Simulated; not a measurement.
Step 1 of the relaxation of Ga on the Sb site in zinc-blende GaSb, charge 0: positions (Å) and forces (eV/Å). Method: PBE, PAW (plane waves to 420 eV). 2×2×2 shifted k-points, no spin polarisation. The relaxation began from host sites, with small random moves. Other starts of this defect can end lower.

```
64
Lattice="12.4252 0.0000 0.0000 0.0000 0.0000 -12.4252 0.0000 12.4252 0.0000" Properties=species:S:1:pos:R:3:forces:R:3 pbc="T T T"
Ga     0.0037     0.0079     0.0021    0.0009   -0.0408    0.0057
Ga    -0.0102     3.0910    -3.0492    0.4325    0.5924    0.1941
Ga     3.0516     3.1310     0.0004   -0.2615    0.3509   -0.4552
Ga     3.1122     0.0043    -3.1010   -0.0494    0.0025   -0.1084
Ga     1.5772     4.7143    -1.5499    0.1024    0.0232   -0.1589
Sb     1.5459     1.5559    -4.6640    0.0166    0.0252    0.1660
Sb     4.6514     1.5492    -1.5533   -0.0119    0.1331    0.1454
Sb     4.6525     4.6650    -4.6612    0.1694   -0.0161   -0.0672
Ga    -0.0455     6.2014     0.0374    0.5286   -0.2551   -0.5369
Ga    -0.0014     9.3212    -3.0977    0.0655   -0.0693   -0.1113
Ga     3.1015     9.3139    -0.0057    0.0292    0.0599    0.0403
Ga     3.1546     6.1977    -3.0740   -0.8789   -0.4177    0.4035
Sb     1.5559    10.8708    -1.5616   -0.0219    0.0605    0.0794
Sb     1.5581     7.7704    -4.6654    0.1049   -0.1014    0.1438
Sb     4.6572     7.7734    -1.5489    0.2373    0.0697   -0.0206
Sb     4.6536    10.8723    -4.6662    0.0788   -0.0095    0.0204
Ga     0.0008    -0.0062    -6.2062   -0.0812   -0.0272   -0.0507
Ga     0.0079     3.1076    -9.3229   -0.0628   -0.0382    0.0754
Ga     3.1039     3.1044    -6.2042   -0.0029    0.0122   -0.0267
Ga     3.1139    -0.0043    -9.3166   -0.0596    0.0117    0.0410
Sb     1.5494     4.6624    -7.7581    0.0501   -0.0010   -0.0802
Sb     1.5553     1.5525   -10.8634    0.0441   -0.0567    0.0017
Sb     4.6655     1.5582    -7.7701   -0.0261   -0.0135    0.0193
Sb     4.6544     4.6564   -10.8652    0.0333   -0.0339   -0.1132
Ga    -0.0023     6.2185    -6.2190    0.0071   -0.0219    0.1404
Ga    -0.0065     9.3221    -9.3135    0.0029    0.0331   -0.0519
Ga     3.0999     9.3159    -6.2071   -0.0770    0.0472   -0.0681
Ga     3.1072     6.2125    -9.3279   -0.0176   -0.0308    0.0839
Sb     1.5501    10.8771    -7.7726    0.0988   -0.0241    0.0387
Sb     1.5610     7.7628   -10.8752   -0.1087   -0.0074   -0.0129
Sb     4.6505     7.7663    -7.7660    0.0544    0.0391   -0.0016
Sb     4.6659    10.8772   -10.8686   -0.0606   -0.0665   -0.0452
Ga     6.2097    -0.0004     0.0085    0.0599   -0.0158   -0.0801
Ga     6.2055     3.1083    -3.1011   -0.0285   -0.0420   -0.0700
Ga     9.3218     3.1002     0.0059   -0.0718    0.0163   -0.0455
Ga     9.3106    -0.0033    -3.1072   -0.0202   -0.0190    0.0207
Sb     7.7697     4.6603    -1.5612    0.0215   -0.0199    0.0600
Sb     7.7668     1.5518    -4.6683    0.0021    0.0380    0.0834
Sb    10.8649     1.5509    -1.5482   -0.0777   -0.1355    0.0073
Sb    10.8639     4.6573    -4.6626    0.1385   -0.0404    0.0930
Ga     6.2202     6.2079     0.0008   -0.1290   -0.0146   -0.0103
Ga     6.2131     9.3235    -3.0986   -0.0116   -0.0227   -0.0224
Ga     9.3197     9.3162    -0.0085   -0.0503   -0.0149    0.0706
Ga     9.3179     6.2213    -3.1086    0.0308   -0.0453   -0.0467
Sb     7.7713    10.8651    -1.5543   -0.0443    0.0968   -0.0002
Sb     7.7712     7.7654    -4.6667   -0.1368    0.0250    0.0284
Sb    10.8780     7.7654    -1.5599   -0.0109   -0.0398    0.0775
Sb    10.8690    10.8662    -4.6534    0.0140    0.0626   -0.0223
Ga     6.2201    -0.0022    -6.2170   -0.1068    0.0076    0.0442
Ga     6.2131     3.1016    -9.3266    0.0011    0.0723    0.0816
Ga     9.3220     3.0978    -6.2125   -0.0861    0.0651   -0.0513
Ga     9.3103     0.0021    -9.3206    0.0563   -0.0172    0.0111
Sb     7.7653     4.6618    -7.7745    0.0046   -0.0496    0.0629
Sb     7.7629     1.5564   -10.8642   -0.0169   -0.0137   -0.0956
Sb    10.8655     1.5489    -7.7614    0.1028    0.0211   -0.0308
Sb    10.8698     4.6528   -10.8777   -0.0995   -0.0387    0.1856
Ga     6.2056     6.2092    -6.2171    0.0338   -0.0371   -0.0066
Ga     6.2183     9.3132    -9.3230   -0.0810   -0.0067    0.0607
Ga     9.3103     9.3205    -6.2148    0.0376    0.0013   -0.0030
Ga     9.3187     6.2064    -9.3124   -0.0233    0.0486   -0.0057
Sb     7.7633    10.8787    -7.7713    0.0296   -0.0672   -0.0179
Sb     7.7586     7.7606   -10.8738    0.1733    0.0090   -0.0189
Sb    10.8801     7.7699    -7.7659   -0.0856   -0.0166   -0.0595
Sb    10.8670    10.8732   -10.8794    0.0377   -0.0361    0.0095
```

The cell's energy here lies 0.37 eV above the relaxed end, reached after 12 steps.
